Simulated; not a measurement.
**By hand: reaction energy**

Subject: the reaction energy. Reaction: 2 MgB2 (P6/mmm) → MgB4 (Pnma) + Mg (atom). A negative value means that the right-hand side lies lower.

MgB4 (Pnma), 20 atoms in the cell. Conventional cell: a = 5.484 Å, b = 4.397 Å, c = 7.424 Å, α = β = γ = 90.00°.

MgB2 (P6/mmm), 3 atoms in the cell. Conventional cell: a = b = 3.0775 Å, c = 3.5163 Å, α = β = 90.00°, γ = 120.00°.

Method: PAW, neutral cells at 0 K with nuclei at rest, on structures from PBE. The program runs with its default PAW set. Other levels take these structures. The lattices are those relaxed with PBE, so at other levels the solids can be strained, which adds to the spread. Larger cells are relaxed from a start prepared with the learned potential CHGNet, on a coarser mesh till forces fall under 0.03 eV/Å, which some starts already meet. A dispersion term (D3(BJ), or D4 for r2SCAN) was computed beside these levels and is taken off wherever the name lacks it.

Total energies of the cells in eV, at zero smearing width. They compare only within one column; the weights balance every element.

| cell | atoms | weight | r2SCAN | r2SCAN+D4 |
|---|---|---|---|---|
| MgB4 (Pnma) | 20 | +1 | -10213.97054 | -10215.61134 |
| MgB2 (P6/mmm) | 3 | −8 | -2240.05449 | -2240.30986 |
| Mg (atom) | 1 | +4 | -1924.69650 | -1924.69738 |

r2SCAN: (-10213.97054) − 8 × (-2240.05449) + 4 × (-1924.69650) = 7.679 eV; dividing by 4 gives 1.92 eV.

r2SCAN+D4: (-10215.61134) − 8 × (-2240.30986) + 4 × (-1924.69738) = 8.078 eV; dividing by 4 gives 2.02 eV.

What follows from the r2SCAN value: Per mole of the reaction as written, 1.920 eV × 96.485 = 185.3 kJ.
